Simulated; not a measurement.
Consider GaAs in the zinc blende structure (space group F-43m, No. 216; a = 5.6028 Å). Axes: x, y, z lie along the cube axes.

All numbers come from LDA/PAW, spin-orbit coupling left out.

Strains are applied to the cell and any free atomic positions relax.

One change was made to it. Results:

| quantity | base | after |
|---|---|---|
| valence-band top at Γ (three highest levels, from the VBM) | 0.00, 0.00, 0.00 eV | 0.00, 0.00, -0.18 eV |
| energy relative to the base (free energy F) | 0 meV/atom | +7.0 meV/atom |
| shortest interatomic distance | 2.426 Å | 2.451 Å |
| band gap | 0.49 eV | 0.20 eV |

Which change produced these results?
A) uniaxial strain ε_zz = +3.00 %
B) uniaxial strain ε_zz = +0.50 %
C) uniaxial strain ε_zz = +1.50 %
D) uniaxial strain ε_zz = +1.00 %

A, uniaxial strain ε_zz = +3.00 %. For comparison, the band gap in the other runs: uniaxial strain ε_zz = +1.00 % gives 0.39 eV; uniaxial strain ε_zz = +1.50 % gives 0.34 eV; uniaxial strain ε_zz = +0.50 % gives 0.44 eV.

No phonon test of stability was made. A zero or small gap of GaAs under uniaxial strain ε_zz = +3.00 % can be the functional's error rather than a property of the material.
